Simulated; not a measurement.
**O on the 1x1 (100) surface of rock-salt TiC (cut with top plane C + Ti), one in a 2x2 cell, started at the site 'bridge C-Ti (span 2.2 Å)'**

Host crystal: rock-salt TiC, a metal or without a clear band gap (PBE).

These are r2SCAN, at the PBE geometry (plane waves to 500 eV, PAW) values and carry that method's errors.

Set-up: 33 atoms, 6.6 Å thick at the start under the adsorbate (thin: gaps and levels are the slab's own); mesh 5x5x1; 0.1 eV smearing; dipole correction on; single point; on the structure that PBE left under its start's symmetry; no spin, no spin-orbit, no U, no dispersion correction. At the end it is bonded to C + Ti. In PBE it is, or lies within 0.03 eV of, the lowest of the starts that converged; the order may differ at this level.

```yaml
energy of the end state, in which the adsorbate paired with a surface C atom, against ½ O2(g) at the same level: -2.22 eV
work_function_of_the_top_face: 4.76 eV
change_of_the_work_function: 0.25 eV
change_of_the_step_from_the_bottom_to_the_top_vacuum_level_against_the_clean_slab: 0.24 eV
height of the binding atom over the mean of the host atoms within 0.3 Å of the top one: 1.258 Å
note: in the relaxation the adsorbate left its starting site by 0.5 Å
cost: roughly 5 core-minutes
```

A negative adsorption energy means that the adsorbate is more stable on the surface than in its reference.
